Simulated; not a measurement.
Consider the following.

```yaml
crystal:
  lattice:
    - [0.03765, 2.83206, 2.83206]
    - [2.83206, 0.03765, 2.83206]
    - [2.83206, 2.83206, 0.03765]
  atoms:
    - { symbol: Be, position: [0.99921, 0.99921, 0.99921] }
    - { symbol: Te, position: [0.75079, 0.75079, 0.75079] }
```

Calculation: PBEsol with spin-orbit coupling, rigid bands (plane waves, PAW). Condition of this run: uniaxial stress along [111] of -2 GPa (compression positive) (the target of the relaxation). Cell: cell and atoms relaxed with PBEsol, then loaded as said.

### Question
What conductivity effective mass do dilute holes have at 300 K, with σ averaged over directions?

### Answer
0.34 mₑ.

### Question
Predict the electron conductivity mass (n e² τ/σ) at 300 K, again with σ averaged over directions.

### Answer
0.37 mₑ.

### Question
And the band gap?

### Answer
1.50 eV at this level; semilocal functionals usually fall short of the measured gap.

Rigid bands, one relaxation time for all states, no polarons. Under this load the masses depend on direction: along [111], holes are heavier and electrons lighter than across it.
